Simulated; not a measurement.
NiAs-type NiAs, treated with r²SCAN+rVV10 (plane waves, PAW).

Numerical settings: plane-wave cutoff 560 eV, 18×18×12 k mesh (along the axes of the cell as run), Fermi–Dirac smearing 0.05 eV, no spin polarisation, scalar-relativistic PAW data made under PBE.

Properties against volume:

Shape and atoms are relaxed at each volume.

```
V (Å³/atom)  P (GPa)  c (Å)  a (Å)
-----------  -------  -----  -----
13.387          6.90  4.921  3.545
13.666          3.25  4.956  3.569
13.945         -0.01  4.992  3.592
14.224         -2.90  5.028  3.615
14.503         -5.48  5.063  3.637
```

Note: the bulk modulus comes from volumes at which shape and atoms were relaxed.
